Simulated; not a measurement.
Consider Ir in the fcc (Cu type) structure (space group Fm-3m, No. 225; a = 3.871 Å; relaxed with 0.1 eV smearing). Axes: x, y, z lie along the cube axes.

Computed with PBE, PAW, 420 eV (no SOC), earlier PAW set.

Before the change:

The pressure is 0.0 GPa. The shortest interatomic distance comes out as 2.737 Å.

Modification: uniaxial strain ε_zz = +3.58 %, all other strain components held at zero, atoms relaxed at fixed cell.

**Question.** How does this affect the energy relative to the base, pressure and shortest interatomic distance?

**Answer.** The energy grows by 31 meV/atom; the pressure (mean of the normal stresses, compression positive) goes from zero to -10.9 GPa; the shortest interatomic distance is still 2.737 Å.

No phonon test of stability was made. All final runs are without spin polarisation.
